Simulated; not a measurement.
# How far PBE and r2SCAN part for EuO, pressure 5 GPa

Start from EuO in the rock salt structure (space group Fm-3m, No. 225; a = 5.062 Å; ferromagnetic).

(Cell as relaxed with PBE.)

Levels (PAW): PBE (420 eV, no SOC); r2SCAN (500 eV, no spin-orbit coupling).

Each level relaxes its own structure.

```csv
base,PBE,r2SCAN
volume per atom,16.21 Å³,16.07 Å³
lattice parameter a,5.062 Å,5.047 Å
band gap,zero,zero
largest site moment,6.58 μB,6.65 μB
```

Modification: a hydrostatic pressure of 5 GPa.

```
quantity                                 PBE  r2SCAN
-----------------------------  -------------  ------
largest site moment                  6.54 μB       …
shortest interatomic distance        2.492 Å       …
magnetic state                 ferromagnetic       …
```

What does r2SCAN give?


- largest site moment, r2SCAN: 6.61 μB
- shortest interatomic distance, r2SCAN: 2.487 Å
- magnetic state, r2SCAN: ferromagnetic

PBE's largest site moment lies 0.077 μB below r2SCAN's; PBE's shortest interatomic distance lies 0.0044 Å above r2SCAN's (0.2 %); the two agree on the magnetic state. Neither level is exact; r2SCAN is the comparison here, not a measurement.

Other magnetic orders, which the real material may have, were not ruled out. The state of the 4f shell was not checked for lower solutions. Load acts through the strain it causes; cell and atoms are relaxed under it. No phonon test of stability was made. Competing high-pressure phases were not computed. No Hubbard U is applied, and correlation can decide whether such a compound is a metal.
